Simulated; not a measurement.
Consider GaAs (space group Pm-3n, No. 223; a = 7.087 Å; a hypothetical phase, not in the database extracts checked). Axes: x, y, z lie along the cube axes.

(Cell as relaxed with PBE.)

Levels (PAW): PBE (420 eV, spin-orbit coupling left out); PBEsol (420 eV, without spin-orbit coupling).

Each level relaxes its own structure.

| base | PBE | PBEsol |
|---|---|---|
| volume per atom | 29.66 Å³ | 28.37 Å³ |
| lattice parameter a | 7.087 Å | 6.982 Å |
| band gap | zero | 0.28 eV |

Now apply this change: compressive biaxial strain of 3.59 % in the plane normal to [001], as in epitaxy on a mismatched substrate; the out-of-plane cell vector and the atoms relax.

| quantity | PBE | PBEsol |
|---|---|---|
| energy relative to the base (free energy F) | +26 meV/atom | ___ |
| shortest interatomic distance | 2.449 Å | ___ |

Question: Predict the PBEsol column.

Answer: 
- energy relative to the base (free energy F), PBEsol: +28 meV/atom
- shortest interatomic distance, PBEsol: 2.414 Å

PBE's energy relative to the base lies 1.6 meV/atom below PBEsol's; PBE's shortest interatomic distance lies 0.0345 Å above PBEsol's (1.4 %). Neither level is exact; PBEsol is the comparison here, not a measurement.

Whether these cells are dynamically stable was not tested. All final runs are without spin polarisation. Gaps under 0.05 eV, about the width of the smearing, are given as zero. The zero or small gap of GaAs can change with the level of theory.
